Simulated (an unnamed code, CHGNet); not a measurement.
**L1₀ (CuAu-type) FePd: c axis length by level of theory**

No measured value is used here.

| level (code) | value (Å) |
|---|---|
| CHGNet 0.3.0 | 3.582 |
| LDA (unnamed code) | 3.672 |
| PBE (unnamed code) | (withheld) |
| PBE-D3(BJ) (unnamed code) | 3.730 |
| PBE-D4 (unnamed code) | (withheld) |
| r²SCAN-D4 (unnamed code) | 3.731 |
| r²SCAN+rVV10 (unnamed code) | 3.725 |
| HSE06 (unnamed code) | 3.739 |
| HSE06-D3(BJ) (unnamed code) | (withheld) |
| PBE0 (unnamed code) | 3.738 |
| r²SCANh (unnamed code) | 3.734 |

Task: Complete the blanks.

Result: 
- PBE (unnamed code), value (Å): 3.771
- PBE-D4 (unnamed code), value (Å): 3.743
- HSE06-D3(BJ) (unnamed code), value (Å): 3.698

Spin-polarised runs: LDA (parallel moments), PBE (parallel moments), PBE-D3(BJ) (parallel moments), PBE-D4 (parallel moments), r²SCAN-D4 (parallel moments), r²SCAN+rVV10 (parallel moments), HSE06 (parallel moments), HSE06-D3(BJ) (parallel moments), PBE0 (parallel moments), r²SCANh (parallel moments). Cutoffs and k meshes differ between the levels. The unnamed code's density-functional and Hartree–Fock values are scalar-relativistic unless marked +SOC, with PAW data made under PBE.

Machine-learned potentials (CHGNet 0.3.0) are trained on DFT data: a solid inside that data is no test of them.
